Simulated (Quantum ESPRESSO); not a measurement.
Quick settings and what they miss: SiC (P6_3mc, 16 atoms in the cell)

Self-consistent single point.

```
CELL_PARAMETERS angstrom
      3.02210     0.00000     0.00000
     -1.51105     2.61721     0.00000
      0.00000     0.00000    19.76538
ATOMIC_POSITIONS crystal
  Si 0.33333 0.66667 0.87520
  Si 0.66667 0.33333 0.37520
  Si 0.33333 0.66667 0.62499
  Si 0.66667 0.33333 0.12499
  Si 0.00000 0.00000 0.00009
  Si 0.00000 0.00000 0.50009
  Si 0.66667 0.33333 0.75010
  Si 0.33333 0.66667 0.25010
  C  0.33333 0.66667 0.34413
  C  0.66667 0.33333 0.84413
  C  0.66667 0.33333 0.21872
  C  0.33333 0.66667 0.71872
  C  0.00000 0.00000 0.59385
  C  0.00000 0.00000 0.09385
  C  0.33333 0.66667 0.96893
  C  0.66667 0.33333 0.46893
```

Method: PBE, GBRV 1.5 ultrasoft (PBE) pseudopotentials (plane waves; Quantum ESPRESSO).

Base settings: ecutwfc = 40 Ry; ecutrho = 200 Ry; occupations = fixed; potentials = {Si: si_pbe_v1.uspp.F.UPF, C: c_pbe_v1.2.uspp.F.UPF}; K_POINTS = automatic 11 11 2 0 0 0; nbnd = 38; conv_thr = 1e-08 Ry; mixing_beta = 0.4.

Tight run (finer mesh or higher cutoff; not a proven limit): ecutwfc: 40 Ry → 56 Ry; ecutrho: 200 Ry → 280 Ry; conv_thr: 1e-08 Ry → 7.3e-11 Ry; K_POINTS: automatic 11 11 2 0 0 0 → automatic 15 15 3 0 0 0. It gave top of the valence band (on the code's own zero) 10.23 eV; gap on the k-point mesh 1.80 eV; pressure 17.39 GPa; largest force (vector length) 0.027 eV/Å.

Quick runs, as changes from the base:
- A: the base itself
- B: ecutwfc: 40 Ry → 32 Ry; ecutrho: 200 Ry → 160 Ry; occupations: fixed → smearing; nbnd: 38 → default; pseudopotentials: {Si: si_pbe_v1.uspp.F.UPF, C: c_pbe_v1.2.uspp.F.UPF} → {Si: si_lda_v1.uspp.F.UPF, C: c_lda_v1.2.uspp.F.UPF}; K_POINTS: automatic 11 11 2 0 0 0 → automatic 6 6 6 0 0 0; smearing: default → marzari-vanderbilt; degauss: default → 0.019992 Ry [LDA (PZ)]
- C: ecutwfc: 40 Ry → 24 Ry; ecutrho: 200 Ry → 120 Ry; occupations: fixed → smearing; nbnd: 38 → default; K_POINTS: automatic 11 11 2 0 0 0 → automatic 3 3 3 1 1 1; smearing: default → methfessel-paxton; degauss: default → 0.036749 Ry
- D: occupations: fixed → smearing; nbnd: 38 → default; conv_thr: 1e-08 Ry → 7.3e-06 Ry; pseudopotentials: {Si: si_pbe_v1.uspp.F.UPF, C: c_pbe_v1.2.uspp.F.UPF} → {Si: si_lda_v1.uspp.F.UPF, C: c_lda_v1.2.uspp.F.UPF}; K_POINTS: automatic 11 11 2 0 0 0 → automatic 4 4 4 0 0 0; smearing: default → marzari-vanderbilt; degauss: default → 0.036749 Ry [LDA (PZ)]
- E: ecutwfc: 40 Ry → 28 Ry; ecutrho: 200 Ry → 140 Ry; occupations: fixed → smearing; nbnd: 38 → default; pseudopotentials: {Si: si_pbe_v1.uspp.F.UPF, C: c_pbe_v1.2.uspp.F.UPF} → {Si: si_lda_v1.uspp.F.UPF, C: c_lda_v1.2.uspp.F.UPF}; K_POINTS: automatic 11 11 2 0 0 0 → automatic 8 8 8 0 0 0; smearing: default → gaussian; degauss: default → 0.036749 Ry [LDA (PZ)]
- F: ecutwfc: 40 Ry → 20 Ry; ecutrho: 200 Ry → 100 Ry; conv_thr: 1e-08 Ry → 7.3e-05 Ry; pseudopotentials: {Si: si_pbe_v1.uspp.F.UPF, C: c_pbe_v1.2.uspp.F.UPF} → {Si: si_lda_v1.uspp.F.UPF, C: c_lda_v1.2.uspp.F.UPF}; K_POINTS: automatic 11 11 2 0 0 0 → automatic 8 8 8 1 1 1 [LDA (PZ)]

Energies are extrapolated to zero smearing width, which holds to low order in the width alone (under cold and Methfessel-Paxton smearing the free energy itself is taken).

Dashes: energy of B, D, E, F, another energy zero; time of C, under 30 s; gap of D, no gap found.

Gaps are read on each run's own mesh, which may miss the band edges.

† marks runs with another functional, U, potentials or spin treatment: their distance from the tight run is not a convergence error alone.

The count of work is k-points × plane waves × bands × iterations; it is no time. Core times come from one kind of shared machine and are given to one figure; runs under 30 s give none.

The starting cell comes from a database of computed structures (which also holds hypothetical and non-ambient phases and stackings), without a prior relaxation at this level. Its lattice was rescaled by a random factor within 2.5 % of one. In the base run, with a pressure of about 17 GPa the cell is away from its equilibrium volume at this level.

```csv
run,energy less tight (meV/atom),pressure less tight (GPa),largest miss in a force vector (eV/Å),gap on the mesh less tight (eV),count of work / tight,core time / tight (rough)
A,2.4,-0.13,0.000,0.036,0.31,0.3
B†,–,-8.25,0.018,-0.096,0.19,0.2
C,-23.7,-1.53,0.036,0.228,0.036,–
D†,–,-8.37,0.046,–,0.077,0.09
E†,–,-8.33,0.014,-0.092,0.28,0.2
F†,–,-15.19,0.011,0.050,0.16,0.2
```

Among the runs at the tight run's level, the energy misses run from 2.4 to 23.7 meV/atom.
